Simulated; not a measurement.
## Hypothetical P6_3/mmc SnSe2: pressure series

Base system: SnSe₂ in the 2H-MoS2 type structure (space group P6_3/mmc, No. 194; a = 3.769 Å, c = 11.291 Å; a hypothetical phase, not in the database extracts checked; the layers, stacked along the Cartesian z axis, have closed up on relaxation, with Se–Se contacts of 3.09 Å between them, so this is a metallic, three-dimensionally bonded solid and not a van der Waals layered crystal).

Cell and atoms are relaxed at each pressure.

Calculations: PBEsol-D3(BJ)/PAW, spin-orbit coupling left out, earlier PAW set.

| pressure (GPa) | volume per atom (Å³/atom) |
|---|---|
| 0 | 23.155 |
| 0.3 | ? |
| 0.7 | 22.912 |
| 1.5 | 22.651 |
| 3 | 22.203 |
| 5 | 21.673 |
| 7.5 | 21.094 |
| 10 | 20.585 |

### Question
Fit the third-order Birch–Murnaghan form P(V) = (3B₀/2)[(V₀/V)^(7/3) − (V₀/V)^(5/3)]·[1 + (3/4)(B₀′ − 4)((V₀/V)^(2/3) − 1)] (squares taken in P) to the rows shown and predict the withheld row.

### Answer
Least squares on the printed values gives V₀ = 23.154 Å³/atom, B₀ = 65.1 GPa, B₀′ = 4.5; this predicts 23.049 Å³/atom, and the run gives 23.049 Å³/atom, in agreement.

Load acts through the strain it causes; cell and atoms are relaxed under it. Stability against distortions was not tested. Competing high-pressure phases were not computed. The final runs are not spin-polarised.
